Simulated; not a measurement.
**Cubic perovskite RbZnF₃**

All values below come from HSE06 (plane waves, PAW).

Settings: plane-wave cutoff 460 eV, 6×6×6 k mesh, Fermi–Dirac smearing 0.01 eV, scalar-relativistic PAW data made under PBE.

Cell (relaxed at this level):

```
RbZnF3
1.0
    4.13921     0.00000     0.00000
    0.00000     4.13921     0.00000
    0.00000     0.00000     4.13921
Rb Zn F
1 1 3
Cartesian
  0.00000   0.00000   0.00000
  2.06960   2.06960   2.06960
  2.06960   0.00000   2.06960
  0.00000   2.06960   2.06960
  2.06960   2.06960   0.00000
```

```
Property                                                           Value
-------------------------------------------  ---------------------------
bulk modulus B0                                                 75.4 GPa
band gap                                     6.26 eV (on the SCF k mesh)
smallest direct gap on the k points sampled                      7.49 eV
pressure derivative B′ of the bulk modulus                           4.7
```

Spin–orbit coupling is not included.

Computed values are for the static lattice.
